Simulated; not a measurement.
```xyz
35
Lattice="25.0000 0.0000 0.0000 0.0000 22.5000 0.0000 0.0000 0.0000 2.6719" Properties=species:S:1:pos:R:3 pbc="T T T"
Rh     5.8746     9.2863     1.3359
Rh     5.8746    13.2137     1.3359
Rh     7.1500     7.4170     2.6719
Rh     7.0416    11.2500     2.6719
Rh     7.1500    15.0830     2.6719
Rh     8.4856     5.5917     1.3359
Rh     8.4660     9.3544     1.3359
Rh     8.4660    13.1456     1.3359
Rh     8.4856    16.9083     1.3359
Rh     9.8310     7.4105     2.6719
Rh     9.8131    11.2500     2.6719
Rh     9.8310    15.0895     2.6719
Rh    11.1803     5.5508     1.3359
Rh    11.1348     9.3248     1.3359
Rh    11.1348    13.1752     1.3359
Rh    11.1803    16.9492     1.3359
Rh    12.5000     7.4215     0.0000
Rh    12.5000    11.2500     0.0000
Rh    12.5000    15.0785     0.0000
Rh    13.8197     5.5508     1.3359
Rh    13.8652     9.3248     1.3359
Rh    13.8652    13.1752     1.3359
Rh    13.8197    16.9492     1.3359
Rh    15.1690     7.4105     0.0000
Rh    15.1869    11.2500     0.0000
Rh    15.1690    15.0895     0.0000
Rh    16.5144     5.5917     1.3359
Rh    16.5340     9.3544     1.3359
Rh    16.5340    13.1456     1.3359
Rh    16.5144    16.9083     1.3359
Rh    17.8500     7.4170     0.0000
Rh    17.9584    11.2500     0.0000
Rh    17.8500    15.0830     0.0000
Rh    19.1254     9.2863     1.3359
Rh    19.1254    13.2137     1.3359
```

Calculation: PBE (plane waves to 420 eV, PAW). Mesh 1×1×24. No spin polarisation, so a magnetic state wasn't tested. Isolated but for its images some 11 Å away. A model structure. Only distortions within the start's symmetry and period were free. Buckling under compression is shut out by symmetry and the short period.

Say what this body is, and give its properties.

Bare Rh wire along [110], 35 atoms a period. An idealised model, cut from the bulk lattice.
| Property | Result |
|---|---|
| largest distance between nuclei across the axis | 13.88 Å |
| energy over the bulk Rh | +549 meV/atom |
| PBE gap | none (under 0.01 eV) |
| axial stiffness dF/dε | 703 nN |
